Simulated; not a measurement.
The parent structure is ZrSi₂ (space group Cmcm, No. 63; a = 3.704 Å, b = 14.792 Å, c = 3.679 Å). Axes: x, y, z lie along a, b, c of the conventional cell.

Structures relaxed with PBE (plane waves to 420 eV, PAW, without spin-orbit coupling).

Base:

Simulated powder pattern, Cu Kα1, λ = 1.54056 Å (kinematic, ideal powder, no thermal factors, no anomalous dispersion; the 14 strongest lines at most, above 2 %, up to 2θ = 90°):

```json
[
 {"2θ (°)": "24.04", "I/Imax (%)": "9.5", "hkl": "(040)"},
 {"2θ (°)": "24.76", "I/Imax (%)": "18", "hkl": "(110)"},
 {"2θ (°)": "27.05", "I/Imax (%)": "36", "hkl": "(021)"},
 {"2θ (°)": "30.15", "I/Imax (%)": "15", "hkl": "(130)"},
 {"2θ (°)": "34.87", "I/Imax (%)": "10", "hkl": "(111)"},
 {"2θ (°)": "36.41", "I/Imax (%)": "17", "hkl": "(060)"},
 {"2θ (°)": "38.93", "I/Imax (%)": "21", "hkl": "(150)"},
 {"2θ (°)": "39.01", "I/Imax (%)": "100", "hkl": "(131)"},
 {"2θ (°)": "44.19", "I/Imax (%)": "16", "hkl": "(061)"},
 {"2θ (°)": "49.15", "I/Imax (%)": "15", "hkl": "(200)"},
 {"2θ (°)": "49.51", "I/Imax (%)": "15", "hkl": "(002)"},
 {"2θ (°)": "72.34", "I/Imax (%)": "9.4", "hkl": "(202)"},
 {"2θ (°)": "85.11", "I/Imax (%)": "10", "hkl": "(331)"},
 {"2θ (°)": "85.66", "I/Imax (%)": "10", "hkl": "(133)"}
]
```

Perturbation: uniaxial stress, 5 GPa compression along x; all other stress components relax to zero.

Q: Where do the lines fall after the change?

A: 
Simulated powder pattern, Cu Kα1, λ = 1.54056 Å (kinematic, ideal powder, no thermal factors, no anomalous dispersion; the 14 strongest lines at most, above 2 %, up to 2θ = 90°):

```csv
2θ (°),d (Å),I/Imax (%),hkl
23.82,3.733,10.0,(040)
25.37,3.507,17,(110)
26.86,3.316,39,(021)
30.58,2.921,16,(130)
35.22,2.546,10,(111)
36.06,2.489,17,(060)
39.12,2.301,21,(150)
39.25,2.293,100,(131)
43.80,2.065,18,(061)
49.19,1.851,15,(002)
50.55,1.804,14,(200)
61.46,1.507,9.7,(190)
85.32,1.137,11,(133)
87.41,1.115,10,(331)
```

The indices refer to the base's conventional cell; one index is shown for lines that coincide.

Load acts through the strain it causes; cell and atoms are relaxed under it. Stability under load was not tested beyond the relaxation. All final runs are without spin polarisation.

The program is a code for electronic structure.
